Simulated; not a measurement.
A computed series for W: response to strain

Take W in the bcc (W type) structure (space group Im-3m, No. 229; a = 3.154 Å; relaxed with 0.1 eV smearing) as the base. Axes: x, y, z lie along the cube axes.

Strains are applied to the cell and any free atomic positions relax.

Calculations: unnamed code, PBEsol, PAW, cutoff 420 eV, no spin-orbit coupling.

Notes on the quantities. pressure: mean of the normal stresses, compression positive.

```json
[
 {"change": "base", "volume per atom": "15.69 Å³", "pressure": "0.0 GPa"},
 {"change": "uniaxial strain ε_zz = −3.00 %", "volume per atom": "15.22 Å³", "pressure": "10.6 GPa"},
 {"change": "uniaxial strain ε_zz = −2.00 %", "volume per atom": "15.38 Å³", "pressure": "6.9 GPa"},
 {"change": "uniaxial strain ε_zz = −1.50 %", "volume per atom": "15.46 Å³", "pressure": "5.1 GPa"},
 {"change": "uniaxial strain ε_zz = −1.00 %", "volume per atom": "15.53 Å³", "pressure": "3.3 GPa"},
 {"change": "uniaxial strain ε_zz = +0.50 %", "volume per atom": "15.77 Å³", "pressure": "-1.6 GPa"},
 {"change": "uniaxial strain ε_zz = +1.00 %", "volume per atom": "15.85 Å³", "pressure": "(withheld)"},
 {"change": "uniaxial strain ε_zz = +1.50 %", "volume per atom": "15.93 Å³", "pressure": "-4.6 GPa"},
 {"change": "uniaxial strain ε_zz = +2.50 %", "volume per atom": "16.08 Å³", "pressure": "-7.5 GPa"},
 {"change": "uniaxial strain ε_zz = +3.00 %", "volume per atom": "16.16 Å³", "pressure": "-8.8 GPa"}
]
```

Q: What belongs in the blanks?

A: 
- uniaxial strain ε_zz = +1.00 %, pressure: -3.1 GPa

No phonon test of stability was made. All final runs are without spin polarisation.
